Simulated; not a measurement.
Consider KMgF$_{3}$ in the cubic perovskite structure (space group Pm-3m, No. 221; a = 4.0541 Å). Axes: x, y, z lie along the cube axes.

Calculations: PBE, no spin-orbit coupling.

Strains are applied to the cell and any free atomic positions relax; under biaxial strain the out-of-plane vector relaxes too.

One change was made to it. Results:

The pressure (mean of the normal stresses, compression positive) drops by 1.02 GPa (0.01 GPa → -1.01 GPa); the smallest direct gap decreases by 0.12 eV to 7.16 eV.

Problem. Which of these changes matches the shifts?
A. biaxial strain +3.00 %, plane normal [001], relaxed out of plane
B. biaxial strain +0.60 %, plane normal [001], relaxed out of plane
C. biaxial strain +1.20 %, plane normal [001], relaxed out of plane
D. biaxial strain +1.80 %, plane normal [001], relaxed out of plane

Solution. C, biaxial strain +1.20 %, plane normal [001], relaxed out of plane. For comparison, the pressure in the other runs: biaxial strain +0.60 %, plane normal [001], relaxed out of plane gives -0.52 GPa; biaxial strain +1.80 %, plane normal [001], relaxed out of plane gives -1.47 GPa; biaxial strain +3.00 %, plane normal [001], relaxed out of plane gives -2.31 GPa.

Whether these cells are dynamically stable was not tested.
